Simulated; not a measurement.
Subject: the energy change on adding Co to slab B from Co (hcp). Reaction: cell B + Co (hcp) → cell A. Negative: the products are lower in energy.

Cell A: a sheet of composition Al16CoO24 laid out as a (0001) plane of Al2O3 (corundum, R-3c), 41 atoms, hexagonal cell of 9.62 Å (80.1 Å²), symmetry P3 within 0.02 Å, 3.9 Å thick under 16 Å of vacuum, in-plane vectors held at the crystal's; planes from bottom to top: Al4O12 | Al8 | Al4O12 | Co, its two faces unlike (dipole correction applied); added, foreign or displaced atoms, above the top plane and within the planes: three times Al bound to 3 O at 1.71–1.72 Å; Al bound to 6 O at 1.91 Å; Al bound to 3 O at 1.71 Å; Co bound to 3 O at 2.11 Å; a model cell; against B it holds Co more, on a cell with 16 atoms a plane; spin state with PBE: net moment 3.0 μB a cell, k-point mesh 3×3×1.
```yaml
crystal:
  lattice:
    - [9.61749, 0.00000, 0.00000]
    - [-4.80874, 8.32899, 0.00000]
    - [0.00000, 0.00000, 20.36203]
  atoms:
    - { symbol: Al, position: [0.33096, 0.15881, 0.42299] }
    - { symbol: Al, position: [0.16525, 0.33514, 0.48543] }
    - { symbol: Al, position: [0.33837, 0.17411, 0.56463] }
    - { symbol: Al, position: [0.00322, 0.00230, 0.49018] }
    - { symbol: O, position: [0.33247, 0.98507, 0.43781] }
    - { symbol: O, position: [0.00608, 0.34261, 0.43495] }
    - { symbol: O, position: [0.15958, 0.16750, 0.43613] }
    - { symbol: O, position: [0.34168, 0.34756, 0.53565] }
    - { symbol: O, position: [0.16157, 0.49308, 0.53931] }
    - { symbol: O, position: [0.01069, 0.16971, 0.54188] }
    - { symbol: Al, position: [0.32785, 0.66904, 0.42299] }
    - { symbol: Al, position: [0.16667, 0.83333, 0.49354] }
    - { symbol: Al, position: [0.33575, 0.66163, 0.56463] }
    - { symbol: Al, position: [0.99770, 0.50093, 0.49018] }
    - { symbol: O, position: [0.32897, 0.49126, 0.42818] }
    - { symbol: O, position: [0.01493, 0.84740, 0.43781] }
    - { symbol: O, position: [0.15260, 0.66753, 0.43781] }
    - { symbol: O, position: [0.33442, 0.83587, 0.54465] }
    - { symbol: O, position: [0.16413, 0.99855, 0.54465] }
    - { symbol: O, position: [0.00145, 0.66558, 0.54465] }
    - { symbol: Al, position: [0.83333, 0.16667, 0.41879] }
    - { symbol: Al, position: [0.66486, 0.33010, 0.48543] }
    - { symbol: Al, position: [0.83333, 0.16667, 0.55649] }
    - { symbol: Al, position: [0.49907, 0.99678, 0.49018] }
    - { symbol: O, position: [0.83653, 0.99392, 0.43495] }
    - { symbol: O, position: [0.50874, 0.33771, 0.42818] }
    - { symbol: O, position: [0.65739, 0.16347, 0.43495] }
    - { symbol: O, position: [0.83029, 0.34098, 0.54188] }
    - { symbol: O, position: [0.65244, 0.49412, 0.53565] }
    - { symbol: O, position: [0.50692, 0.16849, 0.53931] }
    - { symbol: Al, position: [0.84119, 0.67215, 0.42299] }
    - { symbol: Al, position: [0.66990, 0.83475, 0.48543] }
    - { symbol: Al, position: [0.82589, 0.66425, 0.56463] }
    - { symbol: Al, position: [0.50000, 0.50000, 0.47222] }
    - { symbol: O, position: [0.83250, 0.49208, 0.43613] }
    - { symbol: O, position: [0.50792, 0.84042, 0.43613] }
    - { symbol: O, position: [0.66229, 0.67103, 0.42818] }
    - { symbol: O, position: [0.83151, 0.83843, 0.53931] }
    - { symbol: O, position: [0.65902, 0.98931, 0.54188] }
    - { symbol: O, position: [0.50588, 0.65832, 0.53565] }
    - { symbol: Co, position: [0.50000, 0.50000, 0.60908] }
```

Cell B: a sheet of composition Al16O24 laid out as a (0001) plane of Al2O3 (corundum, R-3c), 40 atoms, hexagonal cell of 9.62 Å (80.1 Å²), symmetry P-31m within 0.02 Å, 2.8 Å thick under 17 Å of vacuum, in-plane vectors held at the crystal's; planes from bottom to top: Al4O12 | Al8 | Al4O12; added, foreign or displaced atoms, above the top plane: four times Al bound to 3 O at 1.71 Å; a model cell; spin state with PBE: run without spin, k-point mesh 3×3×1.
```
CELL_PARAMETERS angstrom
      9.61749     0.00000     0.00000
     -4.80874     8.32899     0.00000
      0.00000     0.00000    19.88192
ATOMIC_POSITIONS crystal
  Al 0.33333 0.16667 0.43005
  Al 0.16667 0.33333 0.50000
  Al 0.33333 0.16667 0.56995
  Al 0.00000 0.00000 0.50000
  O  0.33332 0.99150 0.44552
  O  0.00850 0.34182 0.44552
  O  0.15818 0.16668 0.44552
  O  0.33335 0.34183 0.55448
  O  0.15817 0.49152 0.55448
  O  0.00848 0.16665 0.55448
  Al 0.33333 0.66667 0.43005
  Al 0.16667 0.83333 0.50000
  Al 0.33333 0.66667 0.56995
  Al 0.00000 0.50000 0.50000
  O  0.33332 0.49150 0.44552
  O  0.00850 0.84182 0.44552
  O  0.15818 0.66668 0.44552
  O  0.33335 0.84183 0.55448
  O  0.15817 0.99152 0.55448
  O  0.00848 0.66665 0.55448
  Al 0.83333 0.16667 0.43005
  Al 0.66667 0.33333 0.50000
  Al 0.83333 0.16667 0.56995
  Al 0.50000 0.00000 0.50000
  O  0.83332 0.99150 0.44552
  O  0.50850 0.34182 0.44552
  O  0.65818 0.16668 0.44552
  O  0.83335 0.34183 0.55448
  O  0.65817 0.49152 0.55448
  O  0.50848 0.16665 0.55448
  Al 0.83333 0.66667 0.43005
  Al 0.66667 0.83333 0.50000
  Al 0.83333 0.66667 0.56995
  Al 0.50000 0.50000 0.50000
  O  0.83332 0.49150 0.44552
  O  0.50850 0.84182 0.44552
  O  0.65818 0.66668 0.44552
  O  0.83335 0.84183 0.55448
  O  0.65817 0.99152 0.55448
  O  0.50848 0.66665 0.55448
```

Reference: Co (hcp, P6₃/mmc), 2 atoms in the cell; spin state with PBE: parallel moments, net moment 3.2 μB a cell, k-point mesh 30×30×16 on the run's own vectors. Conventional cell: a = b = 2.4934 Å, c = 4.0369 Å, α = β = 90.00°, γ = 120.00°.

All numbers come from an electronic-structure code, plane waves with PAW, the program's default PAW set, cutoff 420 eV, 500 eV for r2SCAN. The structures are at rest with PBE, within the held lattices; other levels are single points on them. Neutral cells; Fermi-Dirac smearing of at most 0.10 eV in the solids, energies taken to zero width. The lattices are those relaxed with PBE or held as stated, so at other levels the solids can be strained, which adds to the spread. Larger cells are relaxed from a start prepared with the learned potential CHGNet, on a coarser mesh till forces fall under 0.03 eV/Å, which some starts already meet. A dispersion term (D3(BJ), or D4 for r2SCAN) was computed beside these levels and is taken off wherever the name lacks it. Nuclei at rest; no vibrational terms. No structure search was made; lower ones may exist. The d electrons get no Hubbard U. No search over spin orders was made beyond those shown. Values are for these cell sizes. The state moves with the level: Co (hcp) has a net moment of 3.5 μB with r2SCAN and 3.2 μB with PBE. Cell A has symmetry P3 within 0.02 Å and got no random move, so less symmetric positions, which may lie lower, weren't tried. Cell B has symmetry P-31m within 0.02 Å and got no random move, so less symmetric positions, which may lie lower, weren't tried.

Q: Estimate the value that r2SCAN returns for this input.

A: 2.50 eV, for cell B + Co (hcp) → cell A.

Q: What do the other levels give, and how wide is the spread?

A: 
| Level | value (eV) | less r2SCAN |
|---|---|---|
| PBE | 3.01 | 0.51 |

The levels shown span 0.51 eV, from r2SCAN (2.50) to PBE (3.01).
